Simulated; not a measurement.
**YNbN3: pressure series**

Base system: hypothetical YNbN$_{3}$, made by putting these elements on the sites of a known structure type (space group R3c, No. 161; weakly magnetic (sensitive to the mesh)).

```xyz
10
Lattice="2.7931 1.6126 4.6816 -2.7931 1.6126 4.6816 0.0000 -3.2252 4.6816" Properties=species:S:1:pos:R:3 pbc="T T T"
Y      0.0000     0.0000     3.8187
Y      0.0000     0.0000    10.8411
Nb     0.0000     0.0000     7.0679
Nb     0.0000     0.0000     0.0455
N     -1.6004     0.3356     5.6486
N      1.0908     1.2181     5.6486
N      0.5095    -1.5538     5.6486
N      1.7023    -0.3945     7.9893
N     -0.5095     1.6714     7.9893
N     -1.1927    -1.2770     7.9893
```

Cell and atoms are relaxed at each pressure.

The values are results of PBEsol, no SOC, not measurements.

Two rows of this table had their results exchanged by mistake.

| pressure | volume per atom (Å³) | shortest distance (Å) | band gap |
|---|---|---|---|
| pressure −1 GPa | 12.60 | 1.974 | zero |
| pressure 0.3 GPa | 12.63 | 1.975 | zero |
| pressure 0.7 GPa | 12.73 | 1.977 | zero |
| pressure 1.5 GPa | 12.54 | 1.973 | zero |
| pressure 3 GPa | 12.43 | 1.971 | zero |
| pressure 5 GPa | 12.30 | 1.968 | zero |
| pressure 7.5 GPa | 12.14 | 1.964 | zero |
| pressure 10 GPa | 11.99 | 1.960 | zero |

Q: Which two?

A: The rows for pressure −1 GPa and pressure 0.7 GPa: the volume has to fall steadily with pressure, so 12.73 Å³ belongs to pressure −1 GPa and 12.60 Å³ to pressure 0.7 GPa.

The magnetic state is the one reached from the starting moments; another order may lie lower in energy, and small cells can't hold many antiferromagnetic ones. Load acts through the strain it causes; cell and atoms are relaxed under it. No phonon test of stability was made. Competing high-pressure phases were not computed.
